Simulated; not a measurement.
Band offset of CdS/CdSe (001) on CdSe by the potential line-up, from a (001) superlattice of 6 double layers of CdS and 6 of CdSe (both in the zinc blende type), in-plane lattice that of CdSe; the cell holds Cd12S6Se6 (CdS and CdSe held in this type, which need not be the stable form). Offsets are the edge of CdSe less that of CdS.

Values marked by level come from PBE (plane waves to 420 eV, PAW); r2SCAN (plane waves to 500 eV, PAW); HSE06 (plane waves to 420 eV, PAW). Geometries and values that name no level are of the first. Scalar-relativistic, without spin–orbit coupling; PBE gaps are too small against experiment. Its k-point mesh 6×6×1, Fermi–Dirac width 0.01 eV. HSE06 ran on meshes of its own (4×4×1, 5×5×4, 5×5×3); its edges and gaps are taken over the mesh and over extra points off it, mostly where PBE has its edges.

```
quantity (eV)                                          CdS    CdSe
---------------------------------------------------  -----  ------
valence edge over the bulk's mean potential (HSE06)  0.275  -0.226
conduction edge over the same (HSE06)                2.067   1.184
```

In the superlattice the mean electrostatic potential energy in CdSe lies +0.726 eV against that in CdS (PBE).

Work out the offsets and the type of alignment.

Valence: -0.226 − (0.275) + (+0.726) = +0.23 eV. Conduction: 1.184 − (2.067) + (+0.726) = -0.16 eV. The junction is type I (straddling).
